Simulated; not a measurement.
Troubleshooting the program: a failed run on a (100) slab of Nb3Sn (cut from a parent of space group no. 223; 8 atoms in the cell). The aim is a self-consistent single point with DFT, PBEsol, plane waves, PAW files made with PBE.

Cell that was meant: a = 5.3246 Å, b = 5.3246 Å, c = 13.9934 Å, α = 90.00°, β = 90.00°, γ = 90.00°.

Part of the input:

Input:
```yaml
    - [0.000000, 5.324560, 0.000000]
    - [0.000000, 0.000000, 13.993400]
  atoms:
    - { symbol: Nb, position_ang: [0.002460, 0.492756, 0.364094] }
    - { symbol: Nb, position_ang: [-0.001917, 0.511680, 0.545785] }
    - { symbol: Nb, position_ang: [0.755843, 0.008445, 0.452211] }
    - { symbol: Nb, position_ang: [0.252432, -0.000586, 0.456871] }
    - { symbol: Nb, position_ang: [0.506099, 0.751524, 0.639191] }
    - { symbol: Nb, position_ang: [0.491468, 0.245255, 0.637735] }
    - { symbol: Sn, position_ang: [-0.010649, 0.004792, 0.642899] }
    - { symbol: Sn, position_ang: [0.504257, 0.486132, 0.451483] }
kpoints:
  mp_grid:
    grid: [4, 4, 1]
```

The program printed (abridged):

```
SCF iter   1: F=—  HF=-651651.511352 eV  |F-HF|=—  |Δ(HF+E_count)|=         —  Δρ=1.03e1  dr2=6.77e5  ethr=1.77e-3  ⟨swp⟩=75.0  Hψ=22184  notcnv=9  defer=72
all-band conjugate gradients solve this SCF's bands
preconditioner: auto → Resta (q_TF=auto, 2.190 Å⁻¹)
   [... lines left out ...]
SCF iter  17: F=—  HF=17280.183032 eV  |F-HF|=—  |Δ(HF+E_count)|=   4.06e-4  Δρ=5.59e-5  dr2=2.30e-5  ethr=2.55e-8  ⟨swp⟩=7.5  Hψ=2579  notcnv=0  defer=21
SCF iter  18: F=—  HF=17280.183037 eV  |F-HF|=—  |Δ(HF+E_count)|=   5.28e-6  Δρ=1.79e-5  dr2=1.93e-6  ethr=2.17e-8  ⟨swp⟩=5.5  Hψ=1688  notcnv=0  defer=19
SCF iter  19: F=17280.183038 eV  HF=17280.183038 eV  |F-HF|=5.51e-9  |Δ(HF+E_count)|=   3.21e-7  Δρ=4.68e-6  dr2=5.06e-8  ethr=9.43e-11  ⟨swp⟩=64.5  Hψ=12831  notcnv=0
Error: refused after 19 iterations: one_centre_occupation = 6.90e0 (threshold 2.00e0); read on the Sn atom at site 7 (counted from 0), in its partial waves of l = 3. The loop had accepted its state. The figure is how many electrons the atom's PAW partial-wave expansion lays in one spin orbital inside its sphere. Of a state that the partial waves describe, at an atom whose sphere does not reach far into another's, it is at most what a level can hold: about one, and more with the corrected tetrahedra; the threshold leaves room over one. Most likely the run has filled a ghost state, a level that the dataset's projectors bind and the atom lacks (a dataset that is sound under one [...]
```

What caused this, and what should be changed?

The fault is this: fractional positions typed under position_ang. Numbers meant as fractions of the cell vectors were read as lengths, or the reverse, so the atoms sit in the wrong places. To fix it, make label and numbers agree, by changing either. The run ended without a result after 19 iterations.

The sound input it was made from differs as follows (other fixes are possible):
```diff
-    - { symbol: Nb, position_ang: [0.002460, 0.492756, 0.364094] }
-    - { symbol: Nb, position_ang: [-0.001917, 0.511680, 0.545785] }
-    - { symbol: Nb, position_ang: [0.755843, 0.008445, 0.452211] }
-    - { symbol: Nb, position_ang: [0.252432, -0.000586, 0.456871] }
-    - { symbol: Nb, position_ang: [0.506099, 0.751524, 0.639191] }
-    - { symbol: Nb, position_ang: [0.491468, 0.245255, 0.637735] }
-    - { symbol: Sn, position_ang: [-0.010649, 0.004792, 0.642899] }
-    - { symbol: Sn, position_ang: [0.504257, 0.486132, 0.451483] }
+    - { symbol: Nb, position_ang: [0.013104, 2.623704, 5.094857] }
+    - { symbol: Nb, position_ang: [-0.010207, 2.724482, 7.637444] }
+    - { symbol: Nb, position_ang: [4.024537, 0.044966, 6.327955] }
+    - { symbol: Nb, position_ang: [1.344089, -0.003110, 6.393207] }
+    - { symbol: Nb, position_ang: [2.694760, 4.001524, 8.944455] }
+    - { symbol: Nb, position_ang: [2.616862, 1.305880, 8.924081] }
+    - { symbol: Sn, position_ang: [-0.056707, 0.025515, 8.996413] }
+    - { symbol: Sn, position_ang: [2.684957, 2.588444, 6.317698] }
```

With that input, the run converged in 9 iterations: free energy E − TS (on the zero of these files) -38865.756 eV; Fermi level (on the code's own zero) 4.13 eV; pressure averaged over the cell with its vacuum -4.52 GPa; largest force (vector length) 1.368 eV/Å (DFT, PBEsol, plane waves, PAW files made with PBE).

On the sound input: the starting cell comes from a database of computed structures (which also holds hypothetical and non-ambient phases and stackings), without a prior relaxation at this level. The slab is cut from that crystal, and its faces are unrelaxed. Its atoms were displaced at random. Spin polarisation is off. The two faces of this cut differ, and no dipole correction was used. Forces in this geometry exceed 1 eV/Å.
